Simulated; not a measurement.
```cif
data_Al2N2
_chemical_formula_sum 'Al2 N2'
_space_group_name_H-M_alt 'P63mc'
_space_group_IT_number 186
_space_group_name_Hall 'P 6c -2c'
_cell_length_a 3.08883
_cell_length_b 3.08883
_cell_length_c 4.94305
_cell_angle_alpha 90.000
_cell_angle_beta 90.000
_cell_angle_gamma 120.000
loop_
_atom_site_label
_atom_site_type_symbol
_atom_site_symmetry_multiplicity
_atom_site_Wyckoff_symbol
_atom_site_fract_x
_atom_site_fract_y
_atom_site_fract_z
_atom_site_occupancy
Al1 Al 2 b 0.66667 0.33333 0.00359 1
N1 N 2 b 0.33333 0.66667 0.12161 1
```

Dynamical quadrupoles are not included, which affects long acoustic waves in this non-centrosymmetric crystal.

Problem. By how much do the lattice constants and the volume change from 300 K to 975 K (the quasi-harmonic free energy, LDA), and how far does the bulk modulus soften?

Solution. a by 0.36 %, c by 0.30 %, the volume by 1.02 %; B_T goes from 204 to 194 GPa. No phase change or melting is allowed for: the numbers belong to this structure as given.
